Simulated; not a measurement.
A junction of GaP and InP (zinc blende or diamond type) with the (001) plane, the lattice of GaP, an extra in-plane strain of +1 %, plain interfaces has a valence offset of +0.33 eV and a conduction offset of -0.64 eV (InP less GaP; cell of 6/6 layers).

Plane-wave PAW runs of the program at 420 eV without spin–orbit coupling: superlattices relaxed at PBE give the line-up of the potential, and HSE06 the edges of the strained bulks, on coarser meshes and at the points of PBE's edges. Conduction edges are the lowest valleys, and lattices are PBE's, which mostly lie over measured ones. Materials are held in the type named, stable or not, and perovskites are cubic and untilted by symmetry.

The pair is picked from cases where an offset moves by 0.05 eV or more; larger jumps than 0.2 eV per 1 % of strain, or 0.6 eV, are left out as doubtful line-ups.

Q: How do they change on going to an extra in-plane strain of +2 %, all else kept?

A: The valence offset moves by -0.11 eV to +0.22 eV, and the conduction offset moves by +0.07 eV to -0.57 eV.
